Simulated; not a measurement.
A structure of bismuthene on bismuthene (facing atoms over hollows or bridges; bismuthene a predicted or substrate-bound sheet, here free) off equilibrium:

```xyz
4
Lattice="4.2788 0.0000 0.0000 -2.1394 3.7055 0.0000 0.0000 0.0000 25.0300" Properties=species:S:1:pos:R:3 pbc="T T T"
Bi     0.0000     2.4703     9.0000
Bi     2.1394     1.2352    10.7400
Bi     2.1394     2.4703    14.2900
Bi     2.1394     0.0000    16.0300
```

All values below come from PBE+D3(BJ) (plane waves to 420 eV, PAW). Spin–orbit coupling is left out. Its k-point mesh 9×9×1, Fermi–Dirac width 0.01 eV. A dipole correction is on.

Question: What forces act on the atoms (eV/Å, in the order given)?

Answer: 
```tsv
atom	Fx	Fy	Fz
Bi1	0.000	-0.040	-0.038
Bi2	0.000	-0.051	0.102
Bi3	0.000	0.059	-0.105
Bi4	0.000	0.033	0.042
```
